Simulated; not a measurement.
Pair distribution function (Ga-N) of GaN (wurtzite), cell Ga48N48, started from the crystal [in the run: it stayed crystalline; mean temperature 973 K (target 1000 K); density 5.80 g/cm³, volume +5 % from the start crystal's; under uneven stress (diagonal components 1.6 GPa apart); Γ point only, which a denser mesh shifts by 0.2 GPa in pressure and 0.03 eV/Å in forces], from MD at 973 K. These are PBE (plane waves, PAW) values and carry that method's errors. Volume per atom 11.99 Å³, mean pressure 0.0 GPa.

(r (Å), g(r)): (1.18, 0.00); (1.22, 0.00); (1.26, 0.00); (1.30, 0.00); (1.34, 0.00); (1.38, 0.00); (1.42, 0.00); (1.46, 0.00); (1.50, 0.00); (1.54, 0.00); (1.58, 0.00); (1.62, 0.00); (1.66, 0.00); (1.70, 0.01); (1.74, 0.07); (1.78, 0.38); (1.82, 1.50); (1.86, 3.79); (1.90, 6.44); (1.94, 8.43); (1.98, 8.65); (2.02, 7.21); (2.06, 5.26); (2.10, 3.19); (2.14, 1.79); (2.18, 0.92); (2.22, 0.43); (2.26, 0.21); (2.30, 0.09); (2.34, 0.04); (2.38, 0.02); (2.42, 0.01); (2.46, 0.01); (2.50, 0.00); (2.54, 0.00); (2.58, 0.00); (2.62, 0.00); (2.66, 0.00); (2.70, 0.00); (2.74, 0.00); (2.78, 0.00); (2.82, 0.01); (2.86, 0.01); (2.90, 0.03); (2.94, 0.04); (2.98, 0.09); (3.02, 0.11); (3.06, 0.18); (3.10, 0.23); (3.14, 0.33); (3.18, 0.42); (3.22, 0.46); (3.26, 0.50); (3.30, 0.51); (3.34, 0.46); (3.38, 0.42); (3.42, 0.41); (3.46, 0.44); (3.50, 0.56); (3.54, 0.73); (3.58, 1.07); (3.62, 1.51); (3.66, 2.03); (3.70, 2.48); (3.74, 3.02); (3.78, 3.24); (3.82, 3.22); (3.86, 2.98); (3.90, 2.59); (3.94, 2.13); (3.98, 1.51); (4.02, 1.01); (4.06, 0.67); (4.10, 0.39); (4.14, 0.21); (4.18, 0.12); (4.22, 0.10); (4.26, 0.11); (4.30, 0.17); (4.34, 0.28); (4.38, 0.43); (4.42, 0.68); (4.46, 0.90); (4.50, 1.13); (4.54, 1.39); (4.58, 1.50); (4.62, 1.54); (4.66, 1.47); (4.70, 1.40); (4.74, 1.31)

**Question.** State where the first shell ends and the number of neighbours in it.

**Answer.** g is nil from 2.5 to 2.8 Å, so any cut there serves; 4.0 N round each Ga and 4.0 Ga round each N in the shell, from n = 4πρ∫r²g(r)dr, where ρ is the number density of the neighbour species alone (half that of all atoms).
